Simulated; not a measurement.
## Response to strain in CsSnI3

Base system: CsSnI3 in the cubic perovskite structure (space group Pm-3m, No. 221; a = 6.031 Å).

Strains are applied to the cell and any free atomic positions relax.

All numbers come from LDA, no SOC.

Notes on the quantities. energy relative to the base: free energy F.

```
change                    energy relative to the base  volume per atom  pressure  band gap
------------------------  ---------------------------  ---------------  --------  --------
base                                       0 meV/atom         43.86 Å³   0.0 GPa      zero
isotropic strain +0.60 %                +0.9 meV/atom         44.66 Å³  -0.4 GPa      zero
isotropic strain +1.80 %                +7.9 meV/atom         46.27 Å³  -1.0 GPa   0.16 eV
isotropic strain +2.40 %                 +14 meV/atom         47.10 Å³  -1.3 GPa   0.24 eV
isotropic strain +3.00 %                 +21 meV/atom         47.93 Å³  -1.5 GPa   0.31 eV
```

With I present, leaving out spin-orbit coupling can change the band edges. Whether these cells are dynamically stable was not tested. All final runs are without spin polarisation. Many cubic perovskites are stable only at high temperature; tilts and polar distortions were not tested. A zero or small gap of CsSnI3 can be the functional's error rather than a property of the material.
